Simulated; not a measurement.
Start from InSb in the zinc blende structure (space group F-43m, No. 216; a = 6.557 Å). Axes: x, y, z lie along the cube axes.

Level of theory: r2SCAN/PAW, no spin-orbit coupling, earlier PAW set.

Base values:

The valley order is Γ 0.02 eV; L along ⟨111⟩ 0.77 eV; a point along ⟨100⟩, about 0.8 Å⁻¹ from Γ 1.48 eV and the shortest interatomic distance is 2.839 Å. The pressure is 0.0 GPa.

The change: uniaxial strain ε_xx = −1.56 %, all other strain components held at zero; the atoms relax in the strained cell.

Question: Predict the new valley order, shortest interatomic distance and pressure.

Answer: The valley order (the lowest conduction-band minima on the path, energy above the VBM, named in the base's zone) changes from Γ 0.02 eV; L along ⟨111⟩ 0.77 eV; a point along ⟨100⟩, about 0.8 Å⁻¹ from Γ 1.48 eV to Γ 0.06 eV; L along [1-1-1] 0.75 eV; a point along [100], about 0.8 Å⁻¹ from Γ 1.33 eV; a point along [001], about 0.8 Å⁻¹ from Γ 1.45 eV; the shortest interatomic distance falls by 0.0147 Å to 2.825 Å; the pressure (mean of the normal stresses, compression positive) goes from zero to 0.7 GPa.

Spin-orbit coupling, missing from the scalar runs, strongly splits the top of the valence band in InSb and would close the small gaps at Γ found here. The levels and masses belong to the bands next to the band gap. Stability against distortions was not tested. The final runs are not spin-polarised.
